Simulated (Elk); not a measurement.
Input and output of a self-consistent single point for SrMn2As2 (P-3m1, 5 atoms in the cell) (Elk).

Method of the run: LDA (PW92), all-electron FP-LAPW, Elk's shipped species files, LAPW+lo basis run with Elk.

```
CELL_PARAMETERS angstrom
      4.07631     0.00000     0.00000
     -2.03816     3.53019     0.00000
      0.00000     0.00000     7.35147
ATOMIC_POSITIONS crystal
  Sr 0.00000 0.00000 0.00000
  Mn 0.66667 0.33333 0.38768
  Mn 0.33333 0.66667 0.61232
  As 0.66667 0.33333 0.71796
  As 0.33333 0.66667 0.28204
```
Moments meant for the start (each program seeds them in its own way; μB, in the order of the atoms Sr Mn Mn As As): 0.0 4.0 4.0 0.0 0.0.

Reference input (self-consistent single point, DFT, PBEsol, all-electron FP-LAPW, Elk's shipped species files, LAPW+lo basis): xctype = 22; spinpol = true; rgkmax = 7.5; stype = 3; swidth = 0.00367493 Ha; ngridk = 5 5 3; reducebf = 0.5; gmaxvr = 16 1/bohr; nxoapwlo = 1; nempty = 8 per atom; bfcmt = [[0.0, 0.0, 0.0], [0.0, 0.0, -2.0], [0.0, 0.0, -2.0], [0.0, 0.0, 0.0], [0.0, 0.0, 0.0]]. This run's input differs from it in these lines:

```diff
@@ -4,3 +4,3 @@
 xctype
-  22
+  3
```

Output (repeated stretches shortened):

```
│ Self-consistent loop started │
│ Loop number : 1 │
 total energy                :     -10029.0385037
 total moment                :    5.200408270
│ Loop number : 2 │
 total energy                :     -10028.0124435
 total moment                :    5.236847210
RMS change in Kohn-Sham potential (target) :   0.2150355557     (  0.1000000000E-05)
Absolute change in total energy (target)   :    1.026060224     (  0.1000000000E-03)
│ Loop number : 3 │
 total energy                :     -10027.9612676
 total moment                :    5.183505116
RMS change in Kohn-Sham potential (target) :   0.2161618670     (  0.1000000000E-05)
   [... lines left out ...]
│ Loop number : 21 │
 total energy                :     -10005.4418862
 total moment                :   -5.247348893
RMS change in Kohn-Sham potential (target) :   0.3297171515E-05 (  0.1000000000E-05)
Absolute change in total energy (target)   :   0.5511750969E-03 (  0.1000000000E-03)
│ Loop number : 22 │
 total energy                :     -10005.4419489
 total moment                :   -5.246947836
RMS change in Kohn-Sham potential (target) :   0.4518091337E-06 (  0.1000000000E-05)
Absolute change in total energy (target)   :   0.7508580893E-04 (  0.1000000000E-03)
Convergence targets achieved

│ Loop number : 23 │

Energies :
 Fermi                       :     0.236551137179
 xc effective B-field        :    -0.234125024591
 external B-field            :      0.00000000000
 total energy                :     -10005.4419367
 (external B-field energy excluded from total)

Density of states at Fermi energy :    124.9827736
 (states/Hartree/unit cell)

Estimated indirect band gap :   0.3552759356E-02
 from k-point      6 to k-point     12
Estimated direct band gap   :   0.5597907974E-02
 at k-point      3

Charges :
 core                        :    84.00000000
 valence                     :    70.00000000
 interstitial                :    8.379832539
 muffin-tins (core leakage)
  species :    1 (Sr)
   atom    1                 :    36.02372971     (  0.2896118693E-04)
  species :    2 (Mn)
   [... lines left out ...]
 muffin-tins
  species :    1 (Sr)
   atom    1                 :  -0.1256343460E-02
  species :    2 (Mn)
   atom    1                 :   -2.554575765
   atom    2                 :   -2.554575765
  species :    3 (As)
   atom    1                 :   0.9012705900E-01
   atom    2                 :   0.9012705900E-01
 total in muffin-tins        :   -4.930153756
 total moment                :   -5.246843867

│ Self-consistent loop stopped │
```

The run converged in 23 iterations. The count includes the last loop, which Elk runs after its targets are met. Against the reference run the size of the net moment goes from 1.13 to 1.05 μB/atom.

The starting cell comes from a database of computed structures (which also holds hypothetical and non-ambient phases and stackings), without a prior relaxation at this level. Both runs are ferromagnetic, with parallel Mn moments, as set at the start. The real compound is an antiferromagnetic insulator, so the net moment and the metallic density of states belong to the ferromagnetic state, not to the ground state. Values depend on the basis (sphere radii, cutoffs, local orbitals), which need not be converged. The log's line on a gap gives a spacing of levels on this mesh, which the program prints for metals too.

Cost on one core of a shared machine: roughly 60 s.
